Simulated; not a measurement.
```
Cd
1.0
    3.18421     0.00000     0.00000
   -1.59211     2.75761     0.00000
    0.00000     0.00000    20.79918
Cd
8
Direct
  0.00000   0.00000   0.00000
  0.33333   0.66667   0.12500
  0.66667   0.33333   0.25000
  0.00000   0.00000   0.37500
  0.33333   0.66667   0.50000
  0.66667   0.33333   0.62500
  0.00000   0.00000   0.75000
  0.33333   0.66667   0.87500
```

Level of theory: PBE (plane waves to 420 eV, PAW). No spin–orbit coupling. Its k-point mesh 27×27×6, Fermi–Dirac width 0.1 eV.

This stack holds a planar fault. Which, and at what energy?

1 × intrinsic fault in 3C of Cd (in a parent form that need not be the stable one), layers hcccccch; about 0 mJ/m² each.
